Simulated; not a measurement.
The reference is BaTiO3 (space group P4mm, No. 99).

```yaml
crystal:
  lattice:
    - [3.97230, 0.00000, 0.00000]
    - [0.00000, 3.97230, 0.00000]
    - [0.00000, 0.00000, 4.11282]
  atoms:
    - { symbol: Ti, position: [0.50000, 0.50000, 0.45232] }
    - { symbol: Ba, position: [0.00000, 0.00000, 0.93423] }
    - { symbol: O, position: [0.50000, 0.50000, 0.89517] }
    - { symbol: O, position: [0.50000, 0.00000, 0.41214] }
    - { symbol: O, position: [0.00000, 0.50000, 0.41214] }
```

The values are results of an electronic-structure code, r2SCAN, PAW, cutoff 500 eV, no spin-orbit coupling, not measurements.

One change was made to it. Results:

| quantity | base | after |
|---|---|---|
| gap character | indirect, A → Γ | indirect, A → Γ |
| density | 5.97 g/cm³ | 6.52 g/cm³ |
| band gap | 2.23 eV | 2.35 eV |

### Question
Which change produced these results?
A) pressure 15 GPa
B) pressure 3 GPa
C) pressure 30 GPa
D) pressure 50 GPa
E) pressure −1 GPa

### Answer
A, pressure 15 GPa. For comparison, the band gap in the other runs: pressure 30 GPa gives 2.41 eV; pressure −1 GPa gives 2.22 eV; pressure 3 GPa gives 2.25 eV; pressure 50 GPa gives 2.44 eV.

Load acts through the strain it causes; cell and atoms are relaxed under it. No phonon test of stability was made. Competing high-pressure phases were not computed. The final runs are not spin-polarised. Along this pressure series the tetragonal cell becomes cubic (Pm-3m) between pressure 7 GPa and pressure 15 GPa. The k-point labels are those of the tetragonal cell; in the cubic cell the point A is called R.
